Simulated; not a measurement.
Base system: PtS₂ in the CdI2 type structure (space group P-3m1, No. 164; a = 3.552 Å, c = 5.128 Å; layered, stacked along the Cartesian z axis).

Computed with r2SCAN+rVV10, scalar-relativistic without spin-orbit coupling.

Base values:

| Property | Result |
|---|---|
| Band gap | 0.80 eV |
| Gap character | indirect, Γ → k = (0, 0.273, 0.286) in the run's primitive reciprocal basis |
| Lattice parameter a | 3.552 Å |

One thing is altered: a hydrostatic pressure of 2.1 GPa.

Question: Predict the new band gap.

Answer: The band gap falls by 0.435 eV to 0.36 eV.

Question: What happens to the gap character?

Answer: The gap character is still indirect, Γ → k = (0, 0.273, 0.286) in the run's primitive reciprocal basis.

Question: How does this affect the hole mass?

Answer: At Γ, the hole mass along c falls from 0.42 mₑ to 0.37 mₑ. Across, the band edge is almost flat without pressure (over 50 mₑ), and the mass drops to 0.70 mₑ.

Question: What happens to the lattice parameter a?

Answer: The lattice parameter a increases by 0.0024 Å to 3.555 Å.

With Pt present, leaving out spin-orbit coupling can change the band edges. Load acts through the strain it causes; cell and atoms are relaxed under it. Gaps and band-edge positions are read on a Γ-centred 11×11×7 k-mesh, so the conduction-band minimum is located only to within the mesh spacing and smaller shifts don't show. Effective masses come from finite differences of ±0.01 Å⁻¹. Stability against distortions was not tested.
